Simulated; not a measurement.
Take ZnSe in the zinc blende structure (space group F-43m, No. 216; a = 5.633 Å) as the base. Axes: x, y, z lie along the cube axes.

The values are results of PBEsol, scalar-relativistic without spin-orbit coupling, not measurements.

For the base:

| Property | Value |
|---|---|
| Pressure | 0.00 GPa |
| Valence-band top at Γ | 0.00, 0.00, 0.00 eV |
| Band gap | 1.24 eV |

It is then changed as follows: the cell is compressed by 1.50 % along z with no lateral relaxation, atoms relaxed at fixed cell.

Q: How does this affect the pressure, valence-band top at Γ, hole mass and band gap?

A: The pressure (mean of the normal stresses, compression positive) goes from zero to 1.02 GPa; the valence-band top at Γ (three highest levels, from the VBM) becomes 0.00, -0.06, -0.06 eV (base: 0.00, 0.00, 0.00 eV); the hole mass is 0.098 mₑ along z, 0.56 mₑ across (at Γ); the band gap grows by 0.02 eV (1.24 eV → 1.26 eV).

The cells carry an imposed strain or load. Masses are band curvatures over ±0.01 Å⁻¹ around the edge. No phonon test of stability was made.
